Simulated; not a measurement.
Here is the system:

```xyz
3
Lattice="3.8179 0.0000 0.0000 -1.9089 3.3064 0.0000 0.0000 0.0000 4.8795" Properties=species:S:1:pos:R:3 pbc="T T T"
Pt     0.0000     0.0000     0.0000
Se     1.9089     1.1021     1.2639
Se     0.0000     2.2042     3.6156
```

No spin polarisation.

The values are results of plane-wave PAW DFT at the PBE-D3(BJ) level (unnamed code 420 eV), no spin-orbit coupling, not measurements. Γ-centred 18×18×12 mesh, Fermi–Dirac width 0.1 eV.

Task: Estimate the pressure (mean of the normal stresses, compression positive).

Result: -2.7 GPa.

Task: Estimate the space group.

Result: P-3m1 (No. 164).

Task: Predict the band gap.

Result: Zero.

The cells carry an imposed strain or load. No phonon test of stability was made. The final runs are not spin-polarised. The cell was made from PtSe₂ in the CdI2 type structure (space group P-3m1, No. 164; layered) by this change: isotropic strain +1.21 %. The zero or small gap of PtSe2 can change with the level of theory.
